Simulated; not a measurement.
Consider the formation energy of Sr(BC)3 (Pm-3n) from the elements. Reaction: 3 B (R-3m) + 3 C (graphite) + Sr (fcc) → Sr(BC)3 (Pm-3n). Negative: the products are lower in energy. The value is per atom of the solid.

Sr(BC)3 (Pm-3n), 14 atoms in the cell; this is a structure built by hand that this text hasn't matched to a measured one, k-point mesh 8×8×8 on the run's own vectors.
```
SrB3C3
1.0
    4.84393     0.00000     0.00000
    0.00000     4.84393     0.00000
    0.00000     0.00000     4.84393
Sr B C
2 6 6
Direct
  0.00000   0.00000   0.00000
  0.50000   0.50000   0.50000
  0.25000   0.00000   0.50000
  0.75000   0.00000   0.50000
  0.50000   0.25000   0.00000
  0.50000   0.75000   0.00000
  0.00000   0.50000   0.25000
  0.00000   0.50000   0.75000
  0.25000   0.50000   0.00000
  0.75000   0.50000   0.00000
  0.00000   0.25000   0.50000
  0.00000   0.75000   0.50000
  0.50000   0.00000   0.25000
  0.50000   0.00000   0.75000
```

B (R-3m), 12 atoms in the cell, k-point mesh 8×8×8 on the run's own vectors. Conventional cell: a = b = 4.8609 Å, c = 12.4623 Å, α = β = 90.00°, γ = 120.00°.

C (graphite, P6₃/mmc), 4 atoms in the cell, k-point mesh 18×18×6 on the run's own vectors. Conventional cell: a = b = 2.465 Å, c = 6.742 Å, α = β = 90.00°, γ = 120.00°.

Sr (fcc, Fm-3m), 1 atom in the cell, k-point mesh 18×18×18 on the run's own vectors. Conventional cell: a = 5.937 Å, b = 5.937 Å, c = 5.937 Å, α = 90.00°, β = 90.00°, γ = 90.00°.

Plane-wave PAW calculations with the program, its default PAW set, cutoff 420 eV. The structures are at rest with PBE+D3(BJ). Neutral cells; Fermi-Dirac smearing of at most 0.10 eV in the solids, energies taken to zero width. No zero-point or thermal terms. No structure search was made; lower ones may exist.

Question: Give the value at the level PBE+D3(BJ).

Answer: 0.01 eV/atom, for 3 B (R-3m) + 3 C (graphite) + Sr (fcc) → Sr(BC)3 (Pm-3n).
